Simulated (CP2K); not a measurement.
Short convergence ladders for NaCl (Fm-3m, 2 atoms in the cell)

```xyz
2
Lattice="4.0000 0.0000 0.0000 2.0000 3.4641 0.0000 2.0000 1.1547 3.2660" Properties=species:S:1:pos:R:3 pbc="T T T"
Na     0.0000     0.0000     0.0000
Cl     4.0000     2.3094     1.6330
```

Base method: PBE, GPW, DZVP-MOLOPT-PBE-GTH basis, GTH-PBE potentials (POTENTIAL_UZH) (CP2K).

Base settings: CUTOFF = 1000 Ry; REL_CUTOFF = 50 Ry; SMEAR/METHOD = FERMI_DIRAC; ELECTRONIC_TEMPERATURE = 116.05 K; KPOINTS/SCHEME = MONKHORST-PACK 3 3 3; XC_FUNCTIONAL = PBE; Na/BASIS_SET = DZVP-MOLOPT-PBE-GTH-q9; Na/POTENTIAL = GTH-PBE-q9; Cl/BASIS_SET = DZVP-MOLOPT-PBE-GTH-q7; Cl/POTENTIAL = GTH-PBE-q7.

**Zone-centre phonons against the cutoff**

In this ladder: EPS_SCF = 1e-08; SMEAR/METHOD = default; ELECTRONIC_TEMPERATURE = default; EXTRAPOLATION = USE_GUESS; DX = 0.01 bohr.

The mesh stays at the base's, so the ladder's end is converged at best in this setting alone.

Frequencies are those of the unrelaxed cell, without the LO-TO term of polar crystals. They are no physical frequencies of NaCl: spurious forces from atoms moving against the real-space grid dominate them, and even the finest cutoff here leaves the value well above the true transverse optical mode.

Only quantities that move along the ladder and can be compared are tabulated.

| CUTOFF | highest zone-centre frequency (cm⁻¹) |
|---|---|
| 500 Ry | 921.1 |
| 700 Ry | 856.6 |
| 850 Ry | 671.2 |
| 1000 Ry | 514.8 |
| 1500 Ry | 261.3 |

Coarsest CUTOFF that holds the highest zone-centre frequency within 10 cm⁻¹: not settled: the last two steps still differ by 250 cm⁻¹, over half the tolerance, so the ladder does not show it.

**The size of the supercell around a displaced atom**

On NaCl (Fm-3m, 4 atoms in the cell), and larger cells.

In this ladder: GAMMA_CENTERED = T.

Steps: 2 x 1 x 1 supercell, one Cl atom moved by 0.02 angstrom along z; 2 x 2 x 1 supercell, one Cl atom moved by 0.02 angstrom along z; and so on, with the mesh thinned in proportion.

Only quantities that move along the ladder and can be compared are tabulated.

| atoms | largest change of a force by the displacement (eV/Å) |
|---|---|
| 4 | 0.0422 |
| 8 | 0.0520 |
| 16 | 0.0509 |

Smallest size that holds the largest change of a force by the displacement: not settled. These runs use the 1000 Ry cutoff, at which the phonon ladder above still shows large spurious forces from atoms moving against the real-space grid. They can be as large as the differences between these rows, so the rows do not show a pure effect of the cell's size.

On the base run: the starting cell has typed, rounded lattice constants, without a prior relaxation at this level. Its lattice was rescaled by up to half a per cent. Values carry the incompleteness of an atom-centred basis.

Left out of this page: 1 run of the series stopped by limits of time or memory.
